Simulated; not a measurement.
A user runs the program on LiNbO3 (R-3c, the high-temperature paraelectric phase, not the ferroelectric R3c ground state; 10 atoms in the cell) and asks whether the run is sound. The aim is a self-consistent single point with DFT, PBEsol, plane waves, default PAW files made with PBE.

Input:

Input:
```yaml
# LiNbO3
crystal:
  lattice:
    - [2.64250000, 1.52564800, 4.61626700]
    - [-2.64250000, 1.52564800, 4.61626700]
    - [0.00000000, -3.05129600, 4.61626700]
  atoms:
    - { symbol: Li, position: [0.25000000, 0.25000000, 0.25000000] }
    - { symbol: Li, position: [0.75000000, 0.75000000, 0.75000000] }
    - { symbol: Nb, position: [0.00000000, 0.00000000, 0.00000000] }
    - { symbol: Nb, position: [0.50000000, 0.50000000, 0.50000000] }
    - { symbol: O, position: [0.14245000, 0.35755000, 0.75000000] }
    - { symbol: O, position: [0.75000000, 0.14245000, 0.35755000] }
    - { symbol: O, position: [0.35755000, 0.75000000, 0.14245000] }
    - { symbol: O, position: [0.85755000, 0.64245000, 0.25000000] }
    - { symbol: O, position: [0.25000000, 0.85755000, 0.64245000] }
    - { symbol: O, position: [0.64245000, 0.25000000, 0.85755000] }
basis:
  ecutrho_ratio: 1
kpoints:
  mp_grid:
    grid: [8, 8, 8]
    shift: [0.5, 0.5, 0.5]
hamiltonian:
  xc: pbesol
  pseudopotentials:
    kind: paw
scf:
  occupations:
    method: cold
    width: 0.0073 Ry
output:
  forces: true
  eigenvalues: true
  stress: true
```

Output, abridged:

```
WARN basis.ecutwfc = 420 eV, the default
   [... lines left out ...]
Pseudopotential: O, paw, valence charge 6
Crystal: 10 atoms, lattice volume = 111.664 Å³
Basis set: ecut = 420 eV, 2193 PW (Γ), exchange–correlation on 60×60×60 points (8 copies of the dense FFT grid, shifted against one another)
Bands: 44, of which v1, the nominal top of the filled ones, is band 34 counted from 1 (33 counted from 0)
Symmetry: 12 space group operations
Space group: R-3c (ITA 167), of the structure as read, at distance tolerance 4.8e-5 Å
k-points: 60 of 512
PAW frozen core: Nb, regenerated for the run's functional, and the local potential with it
PAW frozen core: O, regenerated for the run's functional, and the local potential with it
Initial density: superposition of atomic densities (neutral atoms: chi_scale 0, normalization atom), corrected by the library's trained network
Initial wavefunctions: pseudopotential atomic-orbital guess
Eigensolver: davidson
Functional: x = pbesol(κ = 0.804, μ = 0.12345679012345678), c = pbesol(β = 0.046)
SCF iter   1: F=—  HF=-12774.369407 eV  |F-HF|=—  |Δ(HF+E_count)|=         —  Δρ=1.01e-2  dr2=9.74e-2  ethr=1.77e-3  ⟨swp⟩=6.1  Hψ=10352  notcnv=0  defer=1
all-band conjugate gradients solve this SCF's bands
preconditioner: auto → Resta (q_TF=auto, 2.512 Å⁻¹)
SCF iter   2: F=—  HF=-12774.356709 eV  |F-HF|=—  |Δ(HF+E_count)|=   1.27e-2  S|Δr|=    0.00e0  Δρ=3.54e-3  dr2=9.52e-3  ethr=1.43e-4  ⟨swp⟩=2.0  Hψ=4436  notcnv=0  defer=191
   [... lines left out ...]
SCF iter   5: F=—  HF=-12774.359596 eV  |F-HF|=—  |Δ(HF+E_count)|=   2.33e-3  S|Δr|=    0.00e0  Δρ=5.29e-5  dr2=2.20e-6  ethr=3.40e-8  ⟨swp⟩=2.0  Hψ=4467  notcnv=0  defer=191
SCF iter   6: F=—  HF=-12774.359598 eV  |F-HF|=—  |Δ(HF+E_count)|=   1.23e-6  S|Δr|=    0.00e0  Δρ=1.49e-5  dr2=2.12e-7  ethr=3.23e-9  ⟨swp⟩=2.8  Hψ=3968  notcnv=0  defer=191
SCF iter   7: F=-12774.359598 eV  HF=-12774.359598 eV  |F-HF|=5.63e-9  |Δ(HF+E_count)|=   1.79e-7  S|Δr|=    0.00e0  Δρ=2.75e-6  dr2=6.19e-9  ethr=1.47e-10  ⟨swp⟩=8.7  Hψ=9408  notcnv=0
SCF 1 converged in 7 iterations: F = -12774.359598 eV  dr2 = 6.19e-9
Stability not checked (fill_not_monotonic)
Free energy (F): -12774.359598 eV
Internal energy: -12774.359598 eV  (E = F + TS)
E sigma→0 (E₀):  -12774.359598 eV
Fermi energy:    8.111343 eV
--- Forces (eV/Å), atoms counted from 1 ---
  atom   1  Li    -0.00000000     0.00000000    -0.00000000
  atom   2  Li     0.00000000     0.00000000     0.00000000
  atom   3  Nb    -0.00000000     0.00000000    -0.00000000
  atom   4  Nb     0.00000000    -0.00000000     0.00000000
   [... lines left out ...]
  P = ⅓ Tr σ = -3.3814 GPa (-33.814 kbar)
   [... lines left out ...]
```

Task: Is this run sound? If not, what is wrong?

Result: The run is not sound. The fault is a density cutoff or grid that is too coarse. The charge density holds wave vectors up to twice those of the orbitals (four times the energy cutoff), and augmentation charges need more still. To fix it, restore the density cutoff. The run converged in 7 iterations without an error; against the sound input the free energy goes down by 189 meV/atom, the pressure goes from -6.47 to -3.38 GPa, the largest force goes from 0.064 to 0.089 eV/Å in size, with the forces on the oxygen atoms reversed in direction, and the gap on the mesh goes from 2.447 to 2.496 eV. The full log also holds (shortened here): “WARN basis.ecutrho_ratio = 1 (ecutrho = 420 eV) is below the records' recommended cutoff”. At a fixed set of plane waves, without the program's Pulay estimate, the pressure is -4.27 GPa against -7.14 GPa.

The sound input it was made from differs as follows (other fixes are possible):
```diff
-basis:
-  ecutrho_ratio: 1
```

With that input, the run converged in 7 iterations: free energy E − TS (on the zero of these files) -12772.4723 eV; top of the valence band (on the code's own zero) 6.75 eV; gap on the k-point mesh 2.45 eV; pressure -6.47 GPa; largest force (vector length) 0.064 eV/Å (DFT, PBEsol, plane waves, default PAW files made with PBE).

On the sound input: the starting cell comes from a database of published, mostly measured structures (it also holds non-ambient and calculated ones), without a prior relaxation at this level. With a pressure of about -6 GPa the cell is away from its equilibrium volume at this level. It was measured at 1450 K, while the calculation is static and holds the atoms in the paraelectric symmetry. The program's pressure includes its estimate of the finite-basis (Pulay) stress. Without the estimate this run gives -7.14 GPa. The shifted mesh does not hold Γ, so a gap read on it misses any band edge there.
